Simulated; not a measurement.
MgS (Immm), the program with PBEsol with spin-orbit coupling, rigid bands: Condition of this run: uniaxial stress along [110] of 2 GPa (compression positive) (the target of the relaxation). band gap 2.64 eV, N_c = 1.30e19 cm⁻³ and N_v = 3.95e19 cm⁻³ at 300 K, conductivity masses along y (a = (-0.02, 2.58, 2.60) Å; b = (2.58, -0.02, 2.60) Å; c = (2.55, 2.55, 0.00) Å) of 0.372 mₑ (electrons) and 0.849 mₑ (holes). Take k_BT = 0.02585 eV.

A film of it is 8 nm thick, with its normal along the direction named. Estimate the confinement energies in an infinite well.

ħ²π²/(2m t²) = 0.376 eV·nm²/(m/mₑ × t²) gives 15.8 meV for electrons and 6.92 meV for holes, so the gap would widen to about 2.66 eV. Finite barriers and nonparabolic bands lower this, and with several valleys or bands the heaviest mass along the normal sets the lowest level, not this average.

What thermal injection velocity √(2k_BT/πm) limits a ballistic channel along the direction named?

8.82e6 cm/s for electrons and 5.84e6 cm/s for holes, a ratio of √(m_h/m_e) = 1.51, for dilute carriers.

Find the intrinsic carrier density and the intrinsic Fermi level.

n_i = √(N_c N_v) exp(−E_g/2k_BT) = 2.27e19 × exp(−51.06) = 1.5e-3 cm⁻³. The level lies (k_BT/2) ln(N_v/N_c) = 14 meV from mid-gap (positive towards the conduction band). Each 0.1 eV added to the gap lowers n_i by a factor of 6.9.

Rigid, parabolic bands with the computed gap; masses take one relaxation time for all states.
